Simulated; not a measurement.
A structure of Bi2Te3 on Bi2Te3 (facing atoms over hollows or bridges) off equilibrium:

```yaml
crystal:
  lattice:
    - [4.35602, 0.00000, 0.00000]
    - [-2.17801, 3.77242, 0.00000]
    - [0.00000, 0.00000, 36.10000]
  atoms:
    - { symbol: Te, position: [0.33333, 0.66667, 0.24931] }
    - { symbol: Bi, position: [0.66667, 0.33333, 0.29640] }
    - { symbol: Te, position: [0.00000, 0.00000, 0.35180] }
    - { symbol: Bi, position: [0.33333, 0.66667, 0.40720] }
    - { symbol: Te, position: [0.66667, 0.33333, 0.45429] }
    - { symbol: Te, position: [0.00000, 0.33333, 0.54571] }
    - { symbol: Bi, position: [0.66667, 0.66667, 0.59280] }
    - { symbol: Te, position: [0.33333, 0.00000, 0.64820] }
    - { symbol: Bi, position: [0.00000, 0.33333, 0.70360] }
    - { symbol: Te, position: [0.66667, 0.66667, 0.75069] }
```

All values below come from PBE+D3(BJ) (plane waves to 420 eV, PAW). Spin–orbit coupling is left out. Its k-point mesh 9×9×1, Fermi–Dirac width 0.01 eV. A dipole correction is on.

Q: What forces act on the atoms (eV/Å, in the order given)?

A: 
| atom | Fx | Fy | Fz |
|---|---|---|---|
| Te1 | -0.017 | 0.003 | -0.249 |
| Bi2 | 0.018 | -0.004 | 0.048 |
| Te3 | -0.033 | 0.008 | 0.017 |
| Bi4 | 0.021 | -0.014 | -0.104 |
| Te5 | -0.118 | 0.007 | 0.275 |
| Te6 | 0.118 | 0.007 | -0.275 |
| Bi7 | -0.021 | -0.014 | 0.104 |
| Te8 | 0.033 | 0.008 | -0.017 |
| Bi9 | -0.018 | -0.004 | -0.048 |
| Te10 | 0.017 | 0.003 | 0.249 |
